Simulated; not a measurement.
# BeTe: response to strain

The reference is BeTe in the zinc blende structure (space group F-43m, No. 216; a = 5.664 Å). Axes: x, y, z lie along the cube axes.

Strains are applied to the cell and any free atomic positions relax.

Computed with Kohn–Sham DFT with the PBE functional, run with PAW and 420 eV plane waves, scalar-relativistic without spin-orbit coupling.

Notes on the quantities. energy relative to the base: free energy F.

| uniaxial strain ε_zz (%) | energy relative to the base (meV/atom) |
|---|---|
| -3 | 6.3 |
| -2.5 | 4.4 |
| -2 | 2.8 |
| -1.5 | 1.6 |
| -1 | ? |
| -0.5 | 0.2 |
| 0 | 0.0 |

Q: Fit ΔE = Aε² + Bε³ (ε in %) to the rows shown and predict the withheld row.

A: Least squares on the printed values gives A = 0.714 and B = 0.0046 meV/atom (largest residual 0.0 meV/atom); this predicts 0.7 meV/atom, and the run gives 0.7 meV/atom, in agreement.

Stability against distortions was not tested.
